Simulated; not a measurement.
**(CdTe)1/(HgTe)5 zinc blende (001) superlattice on InSb**

A (001) superlattice of 1 double layers of CdTe and 5 of HgTe (both in the zinc blende type), in-plane lattice that of InSb; the cell holds Cd1Te6Hg5.

All values below come from PBE (plane waves to 420 eV, PAW). Spin–orbit coupling is left out; with elements this heavy it can move edges by tenths of an eV. Its k-point mesh 7×7×2, Fermi–Dirac width 0.01 eV.

* **period**: 19.94 Å
* **in-plane lattice vector**: 4.696 Å
* **strain of bulk CdTe held on this lattice, in plane and along the normal**: +0.37 %, then -0.44 %
* **PBE gap of the superlattice over the mesh and listed points off it**: under 0.05 eV

```
CELL_PARAMETERS angstrom
      4.69647     0.00000     0.00000
      0.00000     4.69647     0.00000
      0.00000     0.00000    19.94131
ATOMIC_POSITIONS crystal
  Cd 0.00000 0.00000 0.00000
  Te 0.50000 0.00000 0.08242
  Hg 0.50000 0.50000 0.16625
  Te 0.00000 0.50000 0.24961
  Hg 0.00000 0.00000 0.33301
  Te 0.50000 0.00000 0.41651
  Hg 0.50000 0.50000 0.50000
  Te 0.00000 0.50000 0.58349
  Hg 0.00000 0.00000 0.66699
  Te 0.50000 0.00000 0.75039
  Hg 0.50000 0.50000 0.83375
  Te 0.00000 0.50000 0.91758
```
